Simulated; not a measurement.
VN: point defects

Take an 8-atom supercell of VN in the rock salt structure (space group Fm-3m, No. 225; a = 4.0731 Å) at its relaxed geometry as the base.

One neutral defect a cell, atoms relaxed at fixed cell.

Calculations: PBEsol/PAW, spin-orbit coupling left out.

| variant | pressure | largest displacement of a host atom from its site in the perfect cell |
|---|---|---|
| perfect supercell | 0.1 GPa | – |
| V on a N site (antisite), symmetric start | 49.6 GPa | 0.00 Å |
| H interstitial (started 1.59 Å from the nearest host atom) | 12.0 GPa | 0.20 Å |
| N interstitial (started 1.76 Å from the nearest host atom), symmetric start | 57.0 GPa | 0.25 Å |
| H interstitial (started 1.76 Å from the nearest host atom) | ? | ? |

Q: Complete the table.

A: 
- H interstitial (started 1.76 Å from the nearest host atom), pressure: 11.8 GPa
- H interstitial (started 1.76 Å from the nearest host atom), largest displacement of a host atom from its site in the perfect cell: 0.13 Å

The magnetic state is the one reached from the starting moments; the real material's order can differ, and small cells can't hold many antiferromagnetic ones. The cell is small, so the values are those of an ordered compound at a high defect concentration; dilute-limit values will differ. Defects with a symmetric start kept the site's symmetry and may sit on a saddle; the others started slightly shaken. Seeded moments were not kept for V on a N site (antisite), the base, H interstitial (started 1.59 Å from the nearest host atom) and N interstitial (started 1.76 Å from the nearest host atom) and more. Spin-polarised in the final run: V on a N site (antisite), H interstitial (started 1.59 Å from the nearest host atom), N interstitial (started 1.76 Å from the nearest host atom) and H interstitial (started 1.76 Å from the nearest host atom); the other runs are not.
